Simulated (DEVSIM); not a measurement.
Structure: W/Ta2O5/n-Ge capacitor, at 300 K.

Layer 1 from the left is Ta2O5, thickness (nm) 7.20. Layer 2 from the left is Ge, thickness (nm) 1500, Nd (cm⁻³) 1.6e17.

Metal gate on the left, work function 4.6 eV. Fixed charge at the semiconductor interface 0 cm⁻² (in units of +e); no interface traps.

The device is made up for the run: typed textbook-type constants, with dimensions and the other settings drawn at random. Values at 300 K.

Ta2O5: gap (eV) 4.4, affinity (eV) 3.3, permittivity 24. Ge: gap (eV) 0.664, affinity (eV) 4, permittivity 16, Nc (cm⁻³) 1.04e19, Nv (cm⁻³) 6e18.

Simulated with DEVSIM: 1D Poisson equation in equilibrium, Boltzmann statistics, complete ionisation; no quantum confinement or tunnelling. Metal contacts follow the ideal Schottky-Mott rule: no Fermi-level pinning, no interface dipoles.

Q: What does the simulation give for the minimum of the low-frequency capacitance, the threshold voltage (band bending 2φF)?

A: minimum of the low-frequency capacitance 0.218 μF/cm²; threshold voltage (band bending 2φF) -0.03 V.
